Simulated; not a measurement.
We look at the surface energy of the Pd(111) slab, the mean of its two faces. Reaction: 16 Pd (fcc) → cell A.

Cell A: a slab of Pd (fcc, Fm-3m) cut along (111), 16 atoms, hexagonal cell of 2.79 Å (6.7 Å²), symmetry P-3m1, 34.2 Å thick under 16 Å of vacuum, in-plane vectors held at the crystal's; planes from bottom to top: Pd × 16; all atoms within 0.5 Å of the crystal's sites, so no reconstruction; spin state with PBE: run without spin, k-point mesh 19×19×1.
```yaml
crystal:
  lattice:
    - [2.78991, 0.00000, 0.00000]
    - [1.39496, 2.41613, 0.00000]
    - [0.00000, 0.00000, 50.16929]
  atoms:
    - { symbol: Pd, position: [0.00000, 0.00000, 0.15956] }
    - { symbol: Pd, position: [0.33333, 0.33333, 0.20502] }
    - { symbol: Pd, position: [0.66667, 0.66667, 0.25026] }
    - { symbol: Pd, position: [0.00000, 0.00000, 0.29564] }
    - { symbol: Pd, position: [0.33333, 0.33333, 0.34104] }
    - { symbol: Pd, position: [0.66667, 0.66667, 0.38646] }
    - { symbol: Pd, position: [0.00000, 0.00000, 0.43188] }
    - { symbol: Pd, position: [0.33333, 0.33333, 0.47729] }
    - { symbol: Pd, position: [0.66667, 0.66667, 0.52271] }
    - { symbol: Pd, position: [0.00000, 0.00000, 0.56812] }
    - { symbol: Pd, position: [0.33333, 0.33333, 0.61354] }
    - { symbol: Pd, position: [0.66667, 0.66667, 0.65896] }
    - { symbol: Pd, position: [0.00000, 0.00000, 0.70436] }
    - { symbol: Pd, position: [0.33333, 0.33333, 0.74974] }
    - { symbol: Pd, position: [0.66667, 0.66667, 0.79498] }
    - { symbol: Pd, position: [0.00000, 0.00000, 0.84044] }
```

Reference: Pd (fcc, Fm-3m), 1 atom in the cell, a perfect crystal on lattice vectors that match the other cells', k-point mesh 19×19×20 on the run's own vectors.

Computed with an electronic-structure code (plane waves, PAW), its PAW set soft_1, cutoff 420 eV, 500 eV for r2SCAN. The structures are at rest with PBE, within the held lattices; other levels are single points on them. Neutral cells; Fermi-Dirac smearing of at most 0.10 eV in the solids, energies taken to zero width. The lattices are those relaxed with PBE, so at other levels the solids can be strained, which adds to the spread. A dispersion term (D3(BJ), or D4 for r2SCAN) was computed beside these levels and is taken off wherever the name lacks it. Static lattices, no vibrational contributions. Cells are local rest points, mostly with their start's symmetry. Values are for these cell sizes.

Question: What is the computed value (r2SCAN)?

Answer: 1.54 J/m², for 16 Pd (fcc) → cell A.

Question: How does the value move with the functional?

Answer: 
| Functional | value (J/m²) | less r2SCAN |
|---|---|---|
| PBE+D3(BJ) | 2.10 | 0.56 |
| r2SCAN+D4 | 1.75 | 0.21 |

The levels shown span 0.56 J/m², from r2SCAN (1.54) to PBE+D3(BJ) (2.10). The rise to PBE+D3(BJ) comes from its dispersion term: without it, PBE lies below r2SCAN.

The program is an electronic-structure code.
